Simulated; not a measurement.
Take CuCl in the zinc blende structure (space group F-43m, No. 216; a = 5.4240 Å) as the base. Axes: x, y, z lie along the cube axes.

(Cell as relaxed with PBE.)

Levels (PAW): PBE (420 eV, no spin-orbit coupling); r2SCAN (500 eV, spin-orbit coupling left out).

Each level relaxes its own structure.

```csv
base,PBE,r2SCAN
volume per atom,19.95 Å³,19.22 Å³
lattice parameter a,5.424 Å,5.357 Å
band gap,0.53 eV,0.97 eV
```

Modification: a free-standing slab of 1 layer (2 atoms, 2 a layer) is cut normal to [110], with 15 Å of vacuum and the in-plane cell held at bulk.

| quantity | PBE | r2SCAN |
|---|---|---|
| band gap | 2.51 eV | ___ |
| shift of the gap caused by the change | +1.99 eV | ___ |
| smallest direct gap | 2.52 eV | ___ |
| shortest interatomic distance | 2.074 Å | ___ |
| gap character | indirect, Z → Γ | ___ |

**Question.** Predict the r2SCAN column.

**Answer.** 
- band gap, r2SCAN: 2.78 eV
- shift of the gap caused by the change, r2SCAN: +1.81 eV
- smallest direct gap, r2SCAN: 2.79 eV
- shortest interatomic distance, r2SCAN: 2.059 Å
- gap character, r2SCAN: indirect, Z → Γ

PBE's band gap lies 0.27 eV below r2SCAN's; PBE's shift of the gap caused by the change lies 0.173 eV above r2SCAN's; PBE's smallest direct gap lies 0.27 eV below r2SCAN's; PBE's shortest interatomic distance lies 0.0145 Å above r2SCAN's (0.7 %); the two agree on the gap character. Neither level is exact; r2SCAN is the comparison here, not a measurement.

No phonon test of stability was made. No Hubbard U is applied. The final runs are not spin-polarised. Labels are those of the standard path for the cell's own space group.
